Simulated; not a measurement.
Take ZrSe2 in the CdI2 type structure (space group P-3m1, No. 164; a = 3.660 Å, c = 5.841 Å; layered, stacked along the Cartesian z axis; relaxed with 0.1 eV smearing) as the base.

Structures relaxed with PBEsol-D3(BJ) (PAW; 420 eV plane waves; no spin-orbit coupling), earlier PAW set.

Base:

Simulated powder pattern, Mo Kα, λ = 0.71073 Å (kinematic, ideal powder, no thermal factors, no anomalous dispersion; the 8 strongest lines at most, above 2 %, up to 2θ = 40°):

```csv
2θ (°),I/Imax (%),hkl
6.98,15,(001)
14.66,100,(011)
19.05,51,(102)
22.39,34,(110)
24.74,15,(103)
26.87,19,(201)
29.56,14,(022)
35.25,16,(121)
```

The change: an isotropic linear strain of +1.22 %, atoms relaxed at fixed cell.

After the change:

Simulated powder pattern, Mo Kα, λ = 0.71073 Å (kinematic, ideal powder, no thermal factors, no anomalous dispersion; the 8 strongest lines at most, above 2 %, up to 2θ = 40°):

| 2θ (°) | d (Å) | I/Imax (%) | hkl |
|---|---|---|---|
| 6.89 | 5.912 | 18 | (001) |
| 14.48 | 2.820 | 100 | (011) |
| 18.82 | 2.174 | 51 | (102) |
| 22.12 | 1.852 | 34 | (110) |
| 24.44 | 1.679 | 17 | (103) |
| 26.54 | 1.548 | 19 | (201) |
| 29.20 | 1.410 | 14 | (022) |
| 34.81 | 1.188 | 16 | (121) |

The indices refer to the base's conventional cell; one index is shown for lines that coincide.

No phonon test of stability was made. The final runs are not spin-polarised.
